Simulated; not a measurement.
Functionals compared on F on the 1x1 (110) surface of rutile TiO2 (cut with top plane O), one in a 2x1 cell, started at the site 'over O at depth 1.2 Å', in the program (plane waves, PAW). The structure was relaxed with PBE; the other rows are single points on it, each with its references at the same level. Cutoff 420 eV (500 eV for r2SCAN). The points keep PBE's geometry, so the relaxation of a polaron and the settling of charge on one site are left out.

Host crystal: rutile TiO2, with a band gap (PBE, scalar-relativistic without spin-orbit coupling).

Model: 49-atom slab, 12.7 Å thick at the start under the adsorbate, 4x3x1 mesh, Fermi-Dirac 0.01 eV, dipole correction, 24 atoms held, the rest relaxed; start symmetry kept, larger cells not searched; spin-polarised, ending with about 1.0 μB a cell; orders that need a larger cell were not tried, no spin-orbit, no U, no dispersion correction. At the end it is bonded to 2 Ti. In PBE it is, or lies within 0.03 eV of, the lowest of the starts that converged. These notes are the PBE run's. RPBE: The program's check for a lower electronic state was not made. r2SCAN: The program's check for a lower electronic state was not made. Adsorption energies are against ½ F2(g). A negative adsorption energy means that the adsorbate is more stable on the surface than in its reference.

```tsv
functional	adsorption energy (eV)	magnetic moment of the cell (μB)
PBE	-0.06	1.00
RPBE	___	1.00
r2SCAN	-0.29	1.00
```

### Question
Complete the blanks.

### Answer

- RPBE, adsorption energy (eV): 0.12

The program is a code for electronic structure.
